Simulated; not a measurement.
**NH2 on the (0001) surface of wurtzite GaN (2x2 with 3 H on 4 top atoms; a constructed slab, bottom: 3 H on 4 bottom sites), one in a cell of 36 Å², started at the site 'top H #2'**

Host crystal: wurtzite GaN, with a band gap (PBE, scalar-relativistic without spin-orbit coupling).

Calculation: r2SCAN, at the PBE geometry (plane waves to 500 eV, PAW).

Set-up: 49 atoms, 13.8 Å thick at the start with caps and adatoms under the adsorbate (thin: gaps and levels are the slab's own); mesh 4x4x1; 0.01 eV smearing; dipole correction on; single point; no symmetry held, on the structure that PBE left; spin-polarised, ending with about 1.0 μB a cell; orders that need a larger cell were not tried, no spin-orbit, no U, no dispersion correction. The program's check for a lower electronic state was not made. At the end it is bonded to Ga. In PBE it is, or lies within 0.03 eV of, the lowest of the starts that converged; the order may differ at this level.

- energy of the end state, in which the adsorbate took H from the surface, giving H3N, against NH3(g) − ½ H2(g) at the same level = -0.44 eV
- gap of the slab on its k-mesh = 0.71 eV
- highest filled level below the top vacuum level = 3.24 eV
- change of the step from the bottom to the top vacuum level, against the clean slab = -2.30 eV
- distance from the binding N atom to the nearest Ga = 2.09 Å
- magnetic moment of the cell = 1.00 μB
- caution = the clean host was not checked against rearrangement in a larger or rattled cell
- note = in the relaxation the adsorbate left its starting site by 3.2 Å

A negative adsorption energy means that the adsorbate is more stable on the surface than in its reference.
